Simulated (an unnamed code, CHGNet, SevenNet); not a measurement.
# Equilibrium lattice constant a of SiS2 (I-42d, No. 122, 6 atoms in the cell; start mp-7583; the tetragonal high-pressure form, not the orthorhombic chain phase of ambient pressure) at several levels of theory

No measured value is used here.

```tsv
level (code)	value (Å)
CHGNet-r²SCAN	5.536
SevenNet-0	5.652
SevenNet-l3i5	5.678
LDA (unnamed code)	?
PBE (unnamed code)	5.652
PBEsol (unnamed code)	?
PBE-D3(BJ) (unnamed code)	5.396
```

Q: Complete the blanks.

A: 
- LDA (unnamed code), value (Å): 5.373
- PBEsol (unnamed code), value (Å): 5.502

CHGNet-r²SCAN, SevenNet-0, SevenNet-l3i5, LDA, PBE, PBEsol, PBE-D3(BJ): the relaxation could not lower the start's symmetry, so the cell can be a saddle point above a distorted one. The unnamed code's density-functional and Hartree–Fock values are scalar-relativistic unless marked +SOC, with PAW data made under PBE.

Machine-learned potentials (CHGNet-r²SCAN, SevenNet-0, SevenNet-l3i5) are trained on DFT data: a solid inside that data is no test of them.

A start named mp-… is a Materials Project structure, which need not be a measured phase.
